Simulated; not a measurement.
# A computed series for K2Te: response to strain

Consider K2Te in the anti-fluorite structure (space group Fm-3m, No. 225; a = 8.091 Å). Axes: x, y, z lie along the cube axes.

Strains are applied to the cell and any free atomic positions relax; under biaxial strain the out-of-plane vector relaxes too.

Computed with PBEsol/PAW, spin-orbit coupling left out.

```tsv
biaxial strain, plane normal [001], relaxed out of plane (%)	band gap (eV)
0	2.16
0.5	2.14
1	?
1.5	2.10
2	2.08
2.5	2.06
3	2.03
```

Task: Fit E_g = E₀ + Dε (ε in %) to the rows shown and predict the withheld row.

Result: Least squares on the printed values gives E₀ = 2.16 eV, D = -42.1 meV per % of strain (largest residual 0.01 eV); this predicts 2.12 eV, and the run gives 2.12 eV, in agreement.

Spin-orbit coupling, missing from the scalar runs, can matter with Te. Whether these cells are dynamically stable was not tested.
